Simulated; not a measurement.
The reference is HfO$_{2}$ (space group P4_2/nmc, No. 137; a = 3.567 Å, c = 5.166 Å).

The other end (x = 1) is ZrO$_{2}$ (space group P4_2/nmc, No. 137): 11.09 Å³/atom, gap 4.00 eV; this end may not be an ambient phase.

All numbers come from PBEsol (PAW, no spin-orbit coupling).

Before the change:

| Quantity | Value |
|---|---|
| Volume per atom | 10.96 Å³ |
| Band gap | 4.57 eV |

Now apply this change: Zr replaces 25.0 % of the Hf, ordered in a cell of 12 atoms (starting symmetry I-42m) and fully relaxed.

Starting cell:

```xyz
12
Lattice="-3.5706 -3.5706 0.0000 -3.5706 3.5706 0.0000 3.5706 0.0000 -5.1711" Properties=species:S:1:pos:R:3 pbc="T T T"
Hf     0.0000     0.0000     0.0000
Hf    -3.5706     0.0000     0.0000
Hf    -1.7853     1.7853    -2.5856
Zr    -1.7853    -1.7853    -2.5856
O      0.0000    -1.7853    -4.1364
O      0.0000     1.7853    -4.1364
O     -3.5706     1.7853    -1.5508
O     -3.5706    -1.7853    -1.5508
O     -1.7853     0.0000    -3.6203
O      1.7853     0.0000    -3.6203
O     -1.7853     0.0000    -1.0347
O     -5.3559     0.0000    -1.0347
```

Problem. What does the calculation give for the volume per atom after the change?

Solution. The volume per atom grows by 0.03 Å³, from 10.96 Å³ to 10.99 Å³.

Problem. Predict the new band gap.

Solution. The band gap decreases by 0.18 eV to 4.39 eV.

These are small ordered cells, not random alloys; other orderings at the same x differ. Spin-orbit coupling, missing from the scalar runs, can matter with Hf. Stability against distortions was not tested. This is not the structure that HfO2 has at room temperature and ambient pressure. This is not the structure that ZrO2 has at room temperature and ambient pressure.
